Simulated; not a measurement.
One hop of interstitial H in wurtzite AlN, charge +1 (H moves farthest, along (-0.39, 0.00, 0.00) of the unit cell), with all lengths of the cell changed by ±1 % against the relaxed PBE lattice. All values below come from PBE, PAW (plane waves to 420 eV). Climbing-image NEB, 72 sites, 2×2×2 shifted along c, static nuclei, no finite-size correction.

In the compressed cell the barrier is 0.67 eV, with neighbours at the saddle Al at 1.72; 2 N at 1.41 Å.

Problem. What is it in the stretched cell?

Solution. 0.76 eV, with neighbours at the saddle Al at 1.74; 2 N at 1.43 Å. Stretching raises the barrier by about 0.04 eV for each 1 % of strain.
